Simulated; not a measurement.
Consider a 20-atom cell of La(Ga,Sc)O3 started in the perovskite structure, site fractions Ga 0.250, Sc 0.750, short-range order -0.33 among the nearest mixed sites of the first mixed sublattice (0 is random, a negative value favours unlike neighbours), space group P-1 at the end. Its start:

```
CELL_PARAMETERS angstrom
      4.01905     4.01194     0.00524
     -4.09055     4.08317     0.01255
     -0.00754     0.01790     8.07928
ATOMIC_POSITIONS crystal
  La 0.98753 0.95922 0.00307
  La 0.01198 0.04492 0.49534
  La 0.50983 0.45682 0.00355
  La 0.49077 0.54939 0.49527
  Ga 0.49981 0.00286 0.24940
  Sc 0.49981 0.00303 0.74967
  Sc 0.00054 0.50197 0.24921
  Sc 0.00030 0.50227 0.74924
  O  0.40440 0.03448 0.00594
  O  0.59554 0.97145 0.49278
  O  0.09650 0.53874 0.00053
  O  0.90527 0.46772 0.49841
  O  0.21705 0.79642 0.29988
  O  0.20063 0.80259 0.69565
  O  0.78330 0.20886 0.19912
  O  0.79951 0.20345 0.80270
  O  0.29508 0.28745 0.29937
  O  0.30211 0.30253 0.69897
  O  0.70536 0.71753 0.19926
  O  0.69960 0.70410 0.80033
```

All values below come from PBE (plane waves to 420 eV, PAW). No spin–orbit coupling; PBE gaps are too small against experiment. Its k-point mesh 4×4×3, Fermi–Dirac width 0.01 eV.

Question: Predict the alloy's volume, bond lengths and gap.

Answer: The volume per atom comes out as 13.22 Å³. The La–O bonds (within 1.22 times the sum of covalent radii) is 2.658 Å on average, from 2.389 to 3.321 (34), the La–Sc bonds (within 1.22 times the sum of covalent radii) comes out as 3.514 Å on average, from 3.307 to 3.755 (24) and the O–Sc bonds (within 1.22 times the sum of covalent radii) is 2.111 Å on average, from 2.089 to 2.145 (18). The Ga–La bonds (within 1.22 times the sum of covalent radii) is 3.492 Å on average, from 3.287 to 3.738 (8) and the PBE gap over the mesh and listed points off it is 4.09 eV.
